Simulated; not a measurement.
Take Y in the hcp (Mg type) structure (space group P6_3/mmc, No. 194; a = 3.599 Å, c = 5.587 Å) as the base.

The other end (x = 1) is Al in the hcp (Mg type) structure (space group P6_3/mmc, No. 194; a model cell, its experimental status unchecked): 16.32 Å³/atom, gap zero; this end may not be an ambient phase.

Method: DFT with PBEsol, PAW potentials and a 420 eV plane-wave cutoff, no SOC.

Base values:

```
Item                             Value
-----------------------------  -------
Shortest interatomic distance  3.482 Å
```

The change: a fraction x = 0.375 of the Y sites is given to Al, ordered in a cell of 8 atoms (starting symmetry P1) and fully relaxed.

Starting cell:

```
CELL_PARAMETERS angstrom
      0.00000     5.83594     0.00000
     -1.68469    -2.91797     5.23001
      6.73877     0.00000     0.00000
ATOMIC_POSITIONS crystal
  Y  0.70833 0.75000 0.18750
  Al 0.70833 0.75000 0.68750
  Al 0.20833 0.75000 0.43750
  Y  0.20833 0.75000 0.93750
  Y  0.29167 0.25000 0.31250
  Al 0.29167 0.25000 0.81250
  Y  0.79167 0.25000 0.56250
  Y  0.79167 0.25000 0.06250
```

Question: Estimate the effect on the mixing energy and shortest interatomic distance.

Answer: The mixing energy is -0.29 eV/atom (to 0.01 eV only: unlike meshes or grids) (against an end that may be hypothetical); the shortest interatomic distance drops by 0.6405 Å, from 3.482 Å to 2.841 Å.

On relaxing, the mixed cell sheared strongly and its atoms moved well off the hcp sites, so both values belong to a distorted structure and not to an hcp alloy. These are small ordered cells, not random alloys; other orderings at the same x differ. Stability against distortions was not tested. All final runs are without spin polarisation. This is not the structure that Al has at room temperature and ambient pressure.
